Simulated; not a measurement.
The parent structure is YN in the rock salt structure (space group Fm-3m, No. 225; a = 4.9058 Å). Axes: x, y, z lie along the cube axes.

Level of theory: PBE, no SOC.

Base values:

```
Quantity                     Result
------------  ---------------------
Pressure                   0.00 GPa
Valley order  X along ⟨100⟩ 0.21 eV
```

It is then changed as follows: the cell is compressed by 1.00 % along z with no lateral relaxation; the atoms relax in the strained cell.

Task: Predict the new pressure.

Result: The pressure (mean of the normal stresses, compression positive) goes from zero to 1.67 GPa.

Task: What happens to the valley order?

Result: The valley order (the lowest conduction-band minima on the path, energy above the VBM, named in the base's zone) becomes X along [001] 0.15 eV; X along [100] 0.17 eV (base: X along ⟨100⟩ 0.21 eV).

Task: Predict the new hole mass.

Result: The hole mass amounts to 0.18 mₑ along z, 1.4 mₑ across (at Γ).

The levels and masses belong to the bands next to the band gap. Masses are band curvatures over ±0.01 Å⁻¹ around the edge. No phonon test of stability was made.
